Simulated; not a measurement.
**ZnCu2SnSe4: point defects**

Start from a 16-atom supercell of ZnCu2SnSe4 (space group I-4, No. 82; a = 5.658 Å, c = 11.318 Å) at its relaxed geometry.

One neutral defect a cell, atoms relaxed at fixed cell.

All numbers come from an electronic-structure code, PBEsol, PAW, cutoff 420 eV, spin-orbit coupling left out.

```csv
variant,largest displacement of a host atom from its site in the perfect cell,pressure
perfect supercell,–,0.0 GPa
Se interstitial (started 2.46 Å from the nearest host atom),0.91 Å,4.1 GPa
"Li interstitial (started 2.32 Å from the nearest host atom), symmetric start",0.11 Å,2.6 GPa
Pb on a Sn site,0.11 Å,1.1 GPa
Zn interstitial (started 2.32 Å from the nearest host atom),1.63 Å,2.5 GPa
```

The cell is small, so the values are those of an ordered compound at a high defect concentration; dilute-limit values will differ. The mesh was chosen for an insulator and is coarse for the gapless case. Defects with a symmetric start kept the site's symmetry and may sit on a saddle; the others started slightly shaken. The final runs are not spin-polarised.
